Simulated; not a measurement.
**PbSe under a change: uniaxial strain ε_zz = −1.50 %**

Consider PbSe in the rock salt structure (space group Fm-3m, No. 225; a = 6.218 Å). Axes: x, y, z lie along the cube axes.

One thing is altered: the cell is compressed by 1.50 % along z with no lateral relaxation; the atoms relax in the strained cell.

Method: PBE (PAW; 420 eV plane waves; without spin-orbit coupling). Γ-centred 9×9×9 mesh, Fermi–Dirac width 0.05 eV.

```csv
quantity,base,changed,shift
volume per atom,30.05 Å³,29.60 Å³,-0.45 Å³
energy relative to the base (free energy F),0 meV/atom,+2.6 meV/atom,+2.6 meV/atom
"pressure (mean of the normal stresses, compression positive)",-0.01 GPa,0.75 GPa,+0.76 GPa
band gap,0.43 eV,0.38 eV,-0.05 eV
gap character,–,direct at N,–
"valley order (the lowest conduction-band minima on the path, energy above the VBM, named in the base's zone)","L along ⟨111⟩ 0.43 eV; a point along ⟨110⟩, about 0.6 Å⁻¹ from Γ 1.22 eV","L along [1-11] 0.38 eV; a point along [1-10], about 0.6 Å⁻¹ from Γ 1.19 eV",–
"stress (xx, yy, zz, yz, xz, xy; compression positive)",–,"(0.18, 0.18, 1.90, 0.00, 0.00, 0.00) GPa",–
```

Final structure:

```xyz
2
Lattice="0.0000 3.1089 3.0623 3.1089 0.0000 3.0623 3.1089 3.1089 0.0000" Properties=species:S:1:pos:R:3 pbc="T T T"
Pb     0.0000     0.0000     0.0000
Se     3.1089     3.1089     3.0623
```

With Pb present, leaving out spin-orbit coupling can change the band edges. Whether these cells are dynamically stable was not tested. Labels are those of the standard path for the cell's own space group.
